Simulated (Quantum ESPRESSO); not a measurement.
Quantum ESPRESSO run on a (001) slab of AlV2C (cut from a parent of space group no. 194; 8 atoms in the cell): self-consistent single point.

Computed with revPBE, PseudoDojo standard norm-conserving (PBE) pseudopotentials (plane waves; Quantum ESPRESSO 7.5).

```
AlV2C
1.0
    2.92341     0.00000     0.00000
   -1.46170     2.53174     0.00000
    0.00000     0.00000    24.96060
Al V C
2 4 2
Direct
  0.33333   0.66667   0.28044
  0.66667   0.33333   0.54295
  0.33333   0.66667   0.45705
  0.66667   0.33333   0.36634
  0.66667   0.33333   0.71956
  0.33333   0.66667   0.62886
  0.00000   0.00000   0.67421
  0.00000   0.00000   0.41170
```

Reference input (self-consistent single point, DFT, revPBE, plane waves, PseudoDojo standard norm-conserving (PBE) pseudopotentials): ecutwfc = 85 Ry; occupations = smearing; smearing = cold; degauss = 0.0073499 Ry; input_dft = revpbe; mixing_mode = local-TF; potentials = {Al: Al.upf, V: V.upf, C: C.upf}; K_POINTS = automatic 7 7 1 0 0 0; conv_thr = 1e-11 Ry; mixing_beta = 0.4. This run's input differs from it in these lines:

```diff
@@ -39,3 +39,3 @@
 K_POINTS automatic
-7 7 1  0 0 0
+9 9 1  0 0 0
```

Output, abridged:

```
     Self-consistent Calculation

     iteration #  1     ecut=    85.00 Ry     beta= 0.40

     negative rho (up, down):  2.601E-08 0.000E+00

     total energy              =    -624.11855614 Ry
     estimated scf accuracy    <       7.87670557 Ry

     iteration #  2     ecut=    85.00 Ry     beta= 0.40

     total energy              =    -624.11900434 Ry
     estimated scf accuracy    <       3.06926456 Ry

     iteration #  3     ecut=    85.00 Ry     beta= 0.40

     total energy              =    -623.80291508 Ry
     estimated scf accuracy    <       1.77739278 Ry

   [... 31 blocks of this kind left out ...]

     iteration # 35     ecut=    85.00 Ry     beta= 0.40

     total energy              =    -624.13595858 Ry
     estimated scf accuracy    <          1.6E-11 Ry

     iteration # 36     ecut=    85.00 Ry     beta= 0.40
     End of self-consistent calculation

     the Fermi energy is     5.2938 ev

!    total energy              =    -624.13595858 Ry
     estimated scf accuracy    <          6.1E-12 Ry
     smearing contrib. (-TS)   =      -0.00066709 Ry
     internal energy E=F+TS    =    -624.13529149 Ry

     convergence has been achieved in  36 iterations

     Forces acting on atoms (cartesian axes, Ry/au):

     atom    1 type  1   force =     0.00000000   -0.00000000   -0.00391113
     atom    2 type  1   force =     0.00000000   -0.00000000   -0.00302243
     atom    3 type  2   force =     0.00000000    0.00000000   -0.01847810
     atom    4 type  2   force =     0.00000000    0.00000000    0.01638729
     atom    5 type  2   force =     0.00000000    0.00000000   -0.04397640
   [... lines left out ...]

     Total force =     0.062847     Total SCF correction =     0.000013

          total   stress  (Ry/bohr**3)                   (kbar)     P=      -18.71
  -0.00014573   0.00000000   0.00000000          -21.44        0.00        0.00
   0.00000000  -0.00014573  -0.00000000            0.00      -21.44       -0.00
   0.00000000  -0.00000000  -0.00009004            0.00       -0.00      -13.24

   JOB DONE.
```

The run converged in 36 iterations. Against the reference run the free energy falls by 6.5 meV/atom and the largest force goes from 1.194 to 1.131 eV/Å. The full log also holds: “c_bands:  2 eigenvalues not converged”. The full log also holds: “c_bands:  3 eigenvalues not converged”.

The starting cell comes from a database of computed structures (which also holds hypothetical and non-ambient phases and stackings), without a prior relaxation at this level. The slab is cut from that crystal, and its faces are unrelaxed. Its lattice was rescaled in the plane by a random factor within 2.5 % of one. Spin polarisation is off. The two faces of this cut differ, and no dipole correction was used. Forces in this geometry exceed 1 eV/Å.

Cost on one core of a shared machine: roughly 7 min.
